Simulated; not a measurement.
Consider SrTe in the rock salt structure (space group Fm-3m, No. 225; a = 6.607 Å). Axes: x, y, z lie along the cube axes.

The change: tensor shear ε_yz = +0.46 % (engineering shear γ = 0.0092), atoms relaxed at fixed cell.

Levels (PAW): PBEsol (420 eV, without spin-orbit coupling); r2SCAN (500 eV, no SOC); HSE06 (420 eV, spin-orbit coupling left out).

One geometry, relaxed with PBEsol, under each level:

```tsv
level	band gap	lowest conduction level above the VBM at special points	electron mass	pressure
PBEsol	1.55 eV	X 1.55 eV; T 1.55 eV; U₀ 2.67 eV; Y₀ 2.67 eV	1.3 mₑ along k, 0.24 mₑ across (at X)	0.00 GPa
r2SCAN	2.03 eV	X 2.03 eV; T 2.03 eV; U₀ 3.19 eV; Y₀ 3.19 eV	1.2 mₑ along k, 0.25 mₑ across (at X)	1.72 GPa
HSE06	2.35 eV	X 2.35 eV; T 2.35 eV; U₀ 3.53 eV; Γ 3.79 eV	–	–
```

Single points use the geometry relaxed with PBEsol. Their cutoffs differ, which shifts pressures a little. Of the special points, HSE06 was evaluated only at Γ, X, T and U₀, so Γ in its row doesn't mean that Y₀ lies higher. HSE06 gaps are upper bounds (no full band path). Spin-orbit coupling, missing from the scalar runs, can matter with Te. The cells carry an imposed strain or load. Masses are band curvatures over ±0.01 Å⁻¹ around the edge. Along k means along the line from Γ to the band edge. Whether these cells are dynamically stable was not tested. k-point labels follow each cell's own Brillouin zone.
